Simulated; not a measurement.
Band offset of CdS/CdSe (001) on InP by the potential line-up, from a (001) superlattice of 6 double layers of CdS and 6 of CdSe (both in the zinc blende type), in-plane lattice that of InP; the cell holds Cd12S6Se6 (CdS and CdSe held in this type, which need not be the stable form). Offsets are the edge of CdSe less that of CdS.

Levels used, each named beside its values: PBE (plane waves to 420 eV, PAW); r2SCAN (plane waves to 500 eV, PAW); HSE06 (plane waves to 420 eV, PAW); HSE06 with spin-orbit coupling (plane waves to 420 eV, PAW). Geometries and values that name no level are of the first. Values not marked SOC have no spin–orbit coupling; PBE gaps are too small against experiment. Its k-point mesh 6×6×1, Fermi–Dirac width 0.01 eV. HSE06 ran on meshes of its own (4×4×1, 5×5×4, 5×5×3, 4×4×3); its edges and gaps are taken over the mesh and over extra points off it, mostly where PBE has its edges.

```
quantity (eV)                                          CdS   CdSe
---------------------------------------------------  -----  -----
valence edge over the bulk's mean potential (HSE06)  0.261  0.073
conduction edge over the same (HSE06)                2.269  1.421
```

In the superlattice the mean electrostatic potential energy in CdSe lies +0.687 eV against that in CdS (PBE).

**Question.** Work out the offsets and the type of alignment.

**Answer.** Valence: 0.073 − (0.261) + (+0.687) = +0.50 eV. Conduction: 1.421 − (2.269) + (+0.687) = -0.16 eV. The junction is type I (straddling).
